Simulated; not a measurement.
Partial pair distribution functions of a relaxed model of amorphous Si64, broadened by 0.06 Å; density 2.28 g/cm³. Method: PBE, scalar-relativistic without spin-orbit coupling (plane waves to 420 eV, PAW).

A CHGNet melt-quench gave the starting glass, which DFT then relaxed. The hot cell started wider than the set density and was brought back towards it in steps. It is the lowest in DFT energy of 2 quenches. It is a model cell: composition and starting density were chosen by hand, and all elements were melted together. No dispersion term was used. A short ab initio anneal came between quench and relaxation. Its density started from a set value of 2.28 and ended at 2.28 g/cm³. Cooling (nominally 58 K/ps over its main leg) ran many orders faster than in experiment, which tends to leave more defects and strain. A cell of this size samples the disorder only roughly. The volume was held where the preparation left it, at a PBE pressure of 0.2 GPa. Stress components on the final sampling reach 0.9 GPa. On a 2×2×2 Γ-centred mesh force components of up to 0.26 eV/Å stay, since the relaxation ran on one k-point at (1/4, 1/4, 1/4).

| r (Å) | g Si-Si |
|---|---|
| 2.10 | 0.00 |
| 2.20 | 0.32 |
| 2.30 | 3.32 |
| 2.40 | 5.40 |
| 2.50 | 1.93 |
| 2.60 | 0.46 |
| 2.70 | 0.18 |
| 2.80 | 0.16 |
| 2.90 | 0.15 |
| 3.00 | 0.12 |
| 3.10 | 0.16 |
| 3.20 | 0.54 |
| 3.30 | 0.70 |
| 3.40 | 0.95 |
| 3.50 | 1.63 |
| 3.60 | 1.46 |
| 3.70 | 1.42 |
| 3.80 | 1.62 |
| 3.90 | 1.58 |
| 4.00 | 1.34 |
| 4.10 | 1.33 |
| 4.20 | 1.22 |
| 4.30 | 1.11 |
| 4.40 | 0.93 |
| 4.50 | 0.84 |
| 4.60 | 0.74 |
| 4.70 | 0.75 |
| 4.80 | 0.65 |
| 4.90 | 0.58 |
| 5.00 | 0.72 |
| 5.10 | 0.71 |
| 5.20 | 0.72 |
| 5.30 | 0.86 |
| 5.40 | 1.13 |

Within 2.70 Å each Si has 4.09 Si neighbours on average.
